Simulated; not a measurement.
Start of a relaxation of PtS2 on PtS2 on PtS2 (PtS2 octahedral (1T); facing atoms over hollows or bridges):

```
CELL_PARAMETERS angstrom
      3.54132     0.00000     0.00000
     -1.77066     3.06688     0.00000
      0.00000     0.00000    31.58000
ATOMIC_POSITIONS crystal
  S  0.66667 0.33333 0.28499
  Pt 0.00000 0.00000 0.32394
  S  0.33333 0.66667 0.36289
  S  0.66667 0.33333 0.46105
  Pt 0.00000 0.00000 0.50000
  S  0.33333 0.66667 0.53895
  S  0.66667 0.33333 0.63711
  Pt 0.00000 0.00000 0.67606
  S  0.33333 0.66667 0.71501
```

The numbers are results of PBE+D3(BJ) (plane waves to 420 eV, PAW), not measurements. Spin–orbit coupling is left out. Its k-point mesh 9×9×1, Fermi–Dirac width 0.01 eV. A dipole correction is on.

Held fixed: the whole cell; free forces relaxed under 0.012 eV/Å.

**Question.** What does it relax into, and how much energy is released?

**Answer.** The energy falls by 0.162 eV, and the end has space group P-3m1, which the start had and the run cannot lower; the largest move of an atom within the cell is 0.799 Å (Pt8).

```
CELL_PARAMETERS angstrom
      3.54132     0.00000     0.00000
     -1.77066     3.06688     0.00000
      0.00000     0.00000    31.58000
ATOMIC_POSITIONS crystal
  S  0.66667 0.33333 0.30955
  Pt 0.00000 0.00000 0.34924
  S  0.33333 0.66667 0.38784
  S  0.66667 0.33333 0.46106
  Pt 0.00000 0.00000 0.50000
  S  0.33333 0.66667 0.53895
  S  0.66667 0.33333 0.61215
  Pt 0.00000 0.00000 0.65075
  S  0.33333 0.66667 0.69044
```
